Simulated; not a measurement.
# BaZrO3, response to strain

Start from BaZrO$_{3}$ in the cubic perovskite structure (space group Pm-3m, No. 221; a = 4.1806 Å). Axes: x, y, z lie along the cube axes.

Strains are applied to the cell and any free atomic positions relax; under biaxial strain the out-of-plane vector relaxes too.

Level of theory: PBEsol, PAW, 420 eV (scalar-relativistic without spin-orbit coupling).

Candidates:
(a) biaxial strain +2.40 %, plane normal [001], relaxed out of plane
(b) biaxial strain +1.20 %, plane normal [001], relaxed out of plane
(c) biaxial strain +3.00 %, plane normal [001], relaxed out of plane

Notes on the quantities. energy relative to the base: free energy F.

Order them by energy relative to the base, highest first.

(c) biaxial strain +3.00 %, plane normal [001], relaxed out of plane (+27 meV/atom), (a) biaxial strain +2.40 %, plane normal [001], relaxed out of plane (+18 meV/atom), (b) biaxial strain +1.20 %, plane normal [001], relaxed out of plane (+4.6 meV/atom)

No phonon test of stability was made.
